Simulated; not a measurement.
# The (000-1) surface of wurtzite ZnO, O-terminated, 2x2 with 2 F on 4 top atoms (bottom of the slab: 2 H on 4 bottom sites)

Computed with PBE (plane waves to 420 eV, PAW).

Model: 44-atom slab, 14.0 Å thick at the start with caps and adatoms, 4x4x1 mesh, Fermi-Dirac 0.025 eV, dipole correction, 8 atoms held, the rest relaxed; no symmetry held; no spin, no spin-orbit, no U. It is one candidate, not shown to be the stable structure of the face.

* **gap of the slab on its k-mesh**: 0.46 eV
* **highest filled level below the top vacuum level**: 6.27 eV
* **energy released by relaxation**: 3.80 eV
* **cost**: around 28 core-minutes (rough)
